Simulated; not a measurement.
The reference is Li2S in the anti-fluorite structure (space group Fm-3m, No. 225; a = 5.7057 Å). Axes: x, y, z lie along the cube axes.

Level of theory: PBE, no SOC.

Strains are applied to the cell and any free atomic positions relax.

One change was made to it. Results:

The pressure (mean of the normal stresses, compression positive) goes from zero to 0.42 GPa; the valence-band top at Γ (three highest levels, from the VBM) changes from 0.00, 0.00, 0.00 eV to 0.00, -0.03, -0.03 eV; the smallest direct gap rises by 0.030 eV to 4.27 eV.

Task: Which change produced these results?
A) uniaxial strain ε_zz = +1.00 %
B) uniaxial strain ε_zz = −3.00 %
C) uniaxial strain ε_zz = +1.50 %
D) uniaxial strain ε_zz = −1.00 %
E) uniaxial strain ε_zz = +3.00 %

Result: D, uniaxial strain ε_zz = −1.00 %. For comparison, the valence-band top at Γ in the other runs: uniaxial strain ε_zz = −3.00 % gives 0.00, -0.10, -0.10 eV; uniaxial strain ε_zz = +1.50 % gives 0.00, 0.00, -0.05 eV; uniaxial strain ε_zz = +1.00 % gives 0.00, 0.00, -0.03 eV; uniaxial strain ε_zz = +3.00 % gives 0.00, 0.00, -0.10 eV.

No phonon test of stability was made.
